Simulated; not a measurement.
Take YN in the rock salt structure (space group Fm-3m, No. 225) as the base.

```
CELL_PARAMETERS angstrom
      0.00000     2.42808     2.42808
      2.42808     0.00000     2.42808
      2.42808     2.42808     0.00000
ATOMIC_POSITIONS crystal
  Y  0.00000 0.00000 0.00000
  N  0.50000 0.50000 0.50000
```

Cartesian axes are those of the cell as printed.

Method: DFT with PBEsol, PAW potentials and a 420 eV plane-wave cutoff, scalar-relativistic without spin-orbit coupling.

Now apply this change: every lattice vector is stretched by 1.50 %; the atoms relax in the strained cell.

**Question.** Predict the stress tensor and what it implies for the stiffness.

**Answer.** Stress of the strained cell less that of the base (GPa, compression positive):
```
  -6.96    0.00    0.00
   0.00   -6.96    0.00
   0.00    0.00   -6.96
```

Then B = −ΔP/(ΔV/V₀) with ΔV/V₀ = 0.0457 gives secant stiffness values (nonlinear terms included at this strain): B ≈ 152 GPa.

As a check, the harmonic strain energy −½ V₀ Δσ:ε is 14 meV/atom; the computed energy rise is 15 meV/atom.

No phonon test of stability was made.
